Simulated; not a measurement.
Consider interstitial Na in monoclinic ZrO2 strained by -1.5 % along x and y, z held, charge state +1. Computed with PBE, PAW (plane waves to 420 eV).

Cell of 96 host sites held at the strained lattice (strain from the relaxed PBE one, atoms relaxed); the Γ point alone; Fermi-Dirac width 0.01 eV, spin-restricted; finite-size errors left in. Energies are static. The charge state is imposed; whether it is stable for some Fermi level was not computed. Sites that were not tried may lie lower.

Barriers: single points on a 2×2×2 k-point mesh shifted by half a step at the bands' geometries.

The step: a direct jump of one Na atom; the atom moves 3.48 Å along (0.00, 0.43, -0.50) of the unit cell; the moving atom starts with neighbours O at 2.05, O at 2.06, O at 2.17, O at 2.20, O at 2.25; Zr at 2.47 Å and ends with O at 2.05, O at 2.06, O at 2.17, O at 2.20, O at 2.25; Zr at 2.47 Å.

Question: Predict the migration barrier of this step from PBE, PAW.

Answer: 2.97 eV, the same both ways. At the saddle the moving atom has neighbours O at 1.92, O at 1.94, 2 O at 2.07; Zr at 2.37 Å. The saddle point's order was not checked.
